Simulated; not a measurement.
## RbBr: strain along the normal

RbBr (rock salt, Fm-3m, 40.059 Å³/atom at rest) under an equal strain ε in the (111) plane with the normal axis free, as in a coherent film. PBEsol in a plane-wave DFT program (PAW, default set), 420 eV, 8×8×8 Γ-centred mesh, Fermi-Dirac smearing 0.05 eV; ions are relaxed within the symmetry of each cell.

Here s stands for strain and y for normal strain.

```csv
strain (%),normal strain (%)
-1.25,1.47
-0.83,1.00
-0.42,0.53
0.00,0.00
0.42,-0.46
0.83,-0.94
1.25,-1.45
2.50,?
```

Normal strain is counted from the relaxed cubic cell, which kept a small pressure of 0.007 GPa. The row at zero strain is that cell itself, so it lies slightly below the trend of the other rows, whose normal axis was free to relax further.

Fit y of the 7 rows that show it with a straight line. Means: s 0, y 0.021. About the means, the sum of products is -5.6760 and the sum of squares of s is 4.8556; the slope is their ratio. Least squares gives y = 0.021 - 1.1690·s. Residuals (row less fit): -0.012, 0.009, 0.018, -0.021, 0.010, 0.009, -0.010; standard error 0.016 (degrees of freedom: 5). The slope, -1.17 ± 0.01, is the elastic response of the normal axis.

**Question.** Estimate the missing y (s = 2.50); what did the run itself give?

**Answer.** y = 0.021 - 1.1690 × 2.50 = -2.902%. The calculation gives -2.99%, 0.088% below the prediction (2.0 % of the range of y with this row included). The row lies outside the fitted rows, so this is an extrapolation. From the scatter of the fitted rows alone, a prediction at this place has a standard error of 0.025%, so the miss is 3.5 times that.

The slope steepens towards larger tension, which a straight line can't follow. Rows are the converged runs of the series near zero and its far end; series whose fitted rows scatter by over a few per cent of the range, as at a crossing or softening among them, aren't shown in this form. Most that stay on the fit to the last digits aren't either.
